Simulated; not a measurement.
Effect of uniaxial stress, 8 GPa tension along z on NbN

Consider NbN in the rock salt structure (space group Fm-3m, No. 225; a = 4.411 Å). Axes: x, y, z lie along the cube axes.

The change: uniaxial stress, 8 GPa tension along z; all other stress components relax to zero.

All numbers come from r2SCAN (PAW; 500 eV plane waves; no spin-orbit coupling). k-mesh 18×18×18 (Γ-centred); smearing 0.05 eV (Fermi–Dirac).

```json
[
 {"quantity": "volume per atom", "base": "10.73 Å³", "changed": "10.83 Å³", "shift": "+0.10 Å³"},
 {"quantity": "space group", "base": "Fm-3m (No. 225)", "changed": "I4/mmm (No. 139)", "shift": "–"},
 {"quantity": "shortest interatomic distance", "base": "220.6 pm", "changed": "220.0 pm", "shift": "-0.53 pm"},
 {"quantity": "energy relative to the base (free energy F)", "base": "0 meV/atom", "changed": "+3.8 meV/atom", "shift": "+3.8 meV/atom"},
 {"quantity": "band gap", "base": "zero", "changed": "zero", "shift": "–"},
 {"quantity": "strain response (xx, yy, zz) (rough)", "base": "–", "changed": "(−0.24, −0.24, +1.40) %", "shift": "–"}
]
```

Cost of the whole job for the changed cell (relaxation, final SCF and bands): about 80 core-seconds (a rough figure).

Without a gap, meshes like the base's 18×18×18 leave anisotropic stresses uncertain by several tenths of a GPa, and small strain energies with them. Stability under load was not tested beyond the relaxation. The final runs are not spin-polarised.
